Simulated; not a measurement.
Adsorption energy and surface dipole of H on the 1x1 (110) surface of bcc Mo, one in a 2x1 cell, started at the site 'hollow Mo-Mo-Mo', worked from the runs' numbers; total energies count from the potentials' own zero.

Level of theory: PBE (plane waves to 420 eV, PAW).

Slab: 9 atoms, 6.5 Å thick at the start under the adsorbate (thin: gaps and levels are the slab's own); k 6x12x1, smearing 0.1 eV, dipole-corrected; 4 atoms held, the rest relaxed; no symmetry held; no spin, no spin-orbit, no U, no dispersion correction. At the end it is bonded to 3 Mo. In PBE it is, or lies within 0.03 eV of, the lowest of the starts that converged.

```json
[
 {"quantity": "slab with the adsorbate", "value": "-39659.831 eV"},
 {"quantity": "clean slab, same cell and mesh", "value": "-39643.214 eV"},
 {"quantity": "reference, ½ H2(g)", "value": "-15.872 eV"},
 {"quantity": "area of the cell", "value": "14.13 Å²"},
 {"quantity": "change of the step from the bottom to the top vacuum level", "value": "0.067 eV"}
]
```

What is the adsorption energy against this reference?

E(slab + adsorbate) − E(slab) − E(reference) = -0.75 eV, so in this state the adsorbate is more stable than in the reference, at a coverage of 7.08 a nm².
